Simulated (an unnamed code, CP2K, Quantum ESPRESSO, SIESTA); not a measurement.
One structure in several programs: BaTiO3 (Pm-3m, 5 atoms in the cell)

Relaxation of cell and atoms from the cubic phase. Symmetry keeps the atoms on their ideal sites, so only the lattice constant changes. This is the high-temperature paraelectric phase, not the ground state: at low temperature Ti moves off centre and the crystal turns ferroelectric.

```
BaTiO3
1.0
    4.06940     0.00000     0.00000
    0.00000     4.06940     0.00000
    0.00000     0.00000     4.06940
Ba Ti O
1 1 3
Direct
  0.50000   0.50000   0.50000
  0.00000   0.00000   0.00000
  0.50000   0.00000   0.00000
  0.00000   0.50000   0.00000
  0.00000   0.00000   0.50000
```

Shared settings, as the unnamed code writes them: kpoints.mp_grid.grid = 4 4 4; scf.occupations.method = fixed. Potentials and cutoffs stand in the table.

| code | model | final volume (Å³/atom) | gap on the mesh (eV) | cutoff |
|---|---|---|---|---|
| SIESTA | GGA PBE, numerical atomic orbitals DZP, PseudoDojo PBE standard norm-conserving potentials (rewritten from UPF to PSML) | 13.17 | 1.668 | grid 300 Ry |
| unnamed code | PBE, default PAW files | 12.99 | 1.765 | default |
| Quantum ESPRESSO | PBE, PseudoDojo standard norm-conserving (PBE) pseudopotentials | 12.96 | 1.787 | 85 Ry |
| CP2K | PBE, GPW, DZVP-MOLOPT-SR-GTH basis, GTH-PBE potentials (GTH_POTENTIALS) | 13.14 | 1.605 | grid 600 Ry |

Gaps are read on the mesh.

The spread over the programs that give each value: final volume within 0.21 Å³/atom; gap on the mesh within 0.182 eV.

SIESTA and CP2K use small atom-centred bases, whose incompleteness enters pressures, forces and empty levels differently from a plane-wave cutoff. The programs treat the finite-basis stress differently while the cell relaxes: the unnamed code adds an estimate of it.

The starting cell comes from a database of computed structures (which also holds hypothetical and non-ambient phases and stackings), without a prior relaxation at this level. Its lattice was rescaled by a random factor within 2.5 % of one.

Left out of this page: ABINIT (with a known weakness of the program); GPAW (not drawn, or without a comparable value).

Keys are those of the unnamed code.
